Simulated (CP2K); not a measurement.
## A short convergence ladder for TiAl (P4mm, 2 atoms in the cell)

```
TiAl
1.0
    2.84415     0.00000     0.00000
    0.00000     2.84415     0.00000
    0.00000     0.00000     4.09035
Ti Al
1 1
Direct
  0.00000   0.00000   0.01222
  0.50000   0.50000   0.50000
```

Base method: PBE, GPW, DZVP-MOLOPT-SR-GTH basis, GTH-PBE potentials (GTH_POTENTIALS) in CP2K.

Base settings: CUTOFF = 600 Ry; REL_CUTOFF = 40 Ry; SMEAR/METHOD = GAUSSIAN; SIGMA = 0.1 eV; KPOINTS/SCHEME = MONKHORST-PACK 4 4 3; GAMMA_CENTERED = T; XC_FUNCTIONAL = PBE; Ti/BASIS_SET = DZVP-MOLOPT-SR-GTH-q12; Ti/POTENTIAL = GTH-PBE-q12; Al/BASIS_SET = DZVP-MOLOPT-SR-GTH-q3.

**The setting basis**

Level: DFT PBE, GPW, GTH-PBE potentials, taken from GTH_POTENTIALS for the MOLOPT-SR-GTH sets and from POTENTIAL_UZH for the MOLOPT-PBE-GTH sets.

Moved along: Ti/BASIS_SET, Al/BASIS_SET, and with the basis family the potential file, so small differences between the two families aren't due to the basis alone.

The second cell is the first with its lattice scaled by 0.98.

The mesh stays at the base's, so the ladder's end is converged at best in this setting alone.

The sets are ordered by size and need not be nested.

Only quantities that move along the ladder and can be compared are tabulated.

| basis (functions) | energy of the compressed cell less the first (meV/atom) | pressure (GPa) | largest difference of a force vector from the last step's (eV/Å) |
|---|---|---|---|
| SZV-MOLOPT-SR-GTH-q12; SZV-MOLOPT-SR-GTH-q3 (14) | -7.48 | -4.87 | 0.093 |
| DZVP-MOLOPT-PBE-GTH-q12; DZVP-MOLOPT-PBE-GTH-q3 (39) | 9.72 | -1.84 | 0.004 |
| DZVP-MOLOPT-SR-GTH-q12; DZVP-MOLOPT-SR-GTH-q3 (39) | 9.64 | -1.85 | 0.008 |
| TZVP-MOLOPT-PBE-GTH-q12; TZVP-MOLOPT-PBE-GTH-q3 (52) | 9.91 | -1.82 | 0.005 |
| TZVP-MOLOPT-SR-GTH-q12; TZVP-MOLOPT-SR-GTH-q3 (52) | 10.20 | -1.77 | 0.005 |
| TZV2P-MOLOPT-SR-GTH-q12; TZV2P-MOLOPT-SR-GTH-q3 (64) | 10.57 | -1.71 | 0.004 |
| TZV2P-MOLOPT-PBE-GTH-q12; TZV2P-MOLOPT-PBE-GTH-q3 (71) | 10.15 | -1.78 | 0.000 |

Coarsest basis (functions) that holds the energy of the compressed cell less the first within 1 meV/atom of the last step, with all finer ones: DZVP-MOLOPT-PBE-GTH-q12; DZVP-MOLOPT-PBE-GTH-q3 (39); the step before is off by 18 meV/atom.

Coarsest basis (functions) that holds the pressure within 0.2 GPa of the last step, with all finer ones: DZVP-MOLOPT-PBE-GTH-q12; DZVP-MOLOPT-PBE-GTH-q3 (39); the step before is off by 3.1 GPa.

Coarsest basis (functions) that holds the forces within 0.02 eV/Å of the last step, with all finer ones: DZVP-MOLOPT-PBE-GTH-q12; DZVP-MOLOPT-PBE-GTH-q3 (39); the step before is off by 0.093 eV/Å.

On the base run: the starting cell has typed, rounded lattice constants, without a prior relaxation at this level. Its lattice was rescaled by up to half a per cent. One atom was moved a little off its site on purpose. Spin polarisation is off. Values carry the incompleteness of an atom-centred basis. Without a gap this mesh is coarse (it stands for a supercell whose shortest vector is 11 Å).
